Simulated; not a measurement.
We consider SiO2 (C2/c, No. 15), described by PBE0 (plane waves, PAW).

Run with plane-wave cutoff 500 eV, 4×4×4 k mesh, gaussian smearing 0.02 eV, scalar-relativistic PAW data made under PBE.

Cell (relaxed with r²SCAN):

```
CELL_PARAMETERS angstrom
      3.57414    -6.19891    -0.00066
      3.57414     6.19891    -0.00066
     -3.51938     0.00000     6.20726
ATOMIC_POSITIONS crystal
  Si 0.54075 0.82376 0.07253
  Si 0.17624 0.45925 0.42747
  Si 0.45925 0.17624 0.92747
  Si 0.82376 0.54075 0.57253
  Si 0.69210 0.87595 0.54103
  Si 0.12405 0.30790 0.95897
  Si 0.30790 0.12405 0.45897
  Si 0.87595 0.69210 0.04103
  O  0.50000 0.00000 0.00000
  O  0.00000 0.50000 0.50000
  O  0.86600 0.13400 0.75000
  O  0.13400 0.86600 0.25000
  O  0.29793 0.55028 0.93964
  O  0.44972 0.70207 0.56036
  O  0.70207 0.44972 0.06036
  O  0.55028 0.29793 0.43964
  O  0.61977 0.91245 0.32798
  O  0.08755 0.38023 0.17202
  O  0.38023 0.08755 0.67202
  O  0.91245 0.61977 0.82798
  O  0.17104 0.24760 0.47729
  O  0.75240 0.82896 0.02271
  O  0.82896 0.75240 0.52271
  O  0.24760 0.17104 0.97729
```

Problem. What does this level give for the band gap?

Solution. 
- band gap = 8.46 eV (on the SCF k mesh)

Note: cell and atoms aren't relaxed at this level (largest force component 0.09 eV/Å).

Static lattice: no zero-point or thermal effects.

The program is a code for electronic structure.
